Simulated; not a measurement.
```xyz
32
Lattice="9.0122 5.2026 3.8762 -9.0122 5.2037 3.8749 0.0009 -10.4028 3.8709" Properties=species:S:1:pos:R:3 pbc="T T T"
Bi    -2.2363    -6.4991     6.6224
Bi    -4.5337    -2.5994     6.6482
Sb    -6.8049     1.3425     6.6059
Bi     2.2578    -6.5558     6.6030
Bi     0.0557    -0.0351     2.7327
Bi     0.0480    -2.5783     6.5992
Bi    -2.2649     1.3067     6.6334
Bi    -2.2586    -1.2992    10.5140
Bi    -4.5633     5.2146     6.6258
Bi     4.4619    -2.5784     6.5983
Bi     2.2550     1.2362     6.6011
Bi     2.2384    -1.2864    10.5400
Bi    -0.0111     5.2248     6.6474
Bi     0.0186     2.6027    10.5239
Bi     6.8181     1.3263     6.6112
Bi     4.5149     5.2026     6.6286
Bi     6.7714    -1.3019     4.9928
Bi     4.5179     2.5935     4.9923
Bi     2.2495     6.5188     4.9985
Bi    -6.7647    -1.2250     5.0155
Bi    -0.0013     0.0055     8.8689
Sb     0.0612    -2.6189     1.1685
Bi    -2.2259     1.2886     1.1130
Bi    -2.2672    -1.3056     4.9967
Bi    -4.5159    -5.2008     4.9970
Bi    -4.5628     2.5837     5.0160
Sb     2.2485     1.2878     1.1386
Sb     2.2564    -1.3120     4.9875
Bi     0.0245    -5.1965     4.9702
Bi    -0.0008     2.6146     4.9983
Bi    -2.2747     6.5004     4.9899
Bi     4.5018    -5.2006     4.9735
```

These are PBE+D3(BJ) (plane waves to 420 eV, PAW) values and carry that method's errors. Spin–orbit coupling is left out; with elements this heavy it can move edges by tenths of an eV. Its k-point mesh 4×4×4, Fermi–Dirac width 0.05 eV.

Question: From the relaxed cell above, work out the composition and order of this alloy, and its volume and bond lengths.

Answer: A 32-atom cell of (Bi,Sb) started in the arsenic (A7) type structure, site fractions Bi 0.875, Sb 0.125, short-range order +0.05 among the nearest mixed sites of the first mixed sublattice (0 is random, a negative value favours unlike neighbours), space group P1 at the end. The Bi–Bi and Bi–Sb rows mix the short bonds inside the bilayers with longer contacts between bilayers, while the Sb–Sb row holds a single short bond, so their averages don't compare like with like.
```
Property                                                                                          Value
---------------------------------------------------------  --------------------------------------------
volume per atom                                                                                34.05 Å³
Bi–Bi bonds (within 1.22 times the sum of covalent radii)  3.264 Å on average, from 3.079 to 3.572 (74)
Bi–Sb bonds (within 1.22 times the sum of covalent radii)  3.206 Å on average, from 3.010 to 3.477 (19)
Sb–Sb bonds (within 1.22 times the sum of covalent radii)   2.931 Å on average, from 2.931 to 2.931 (1)
```
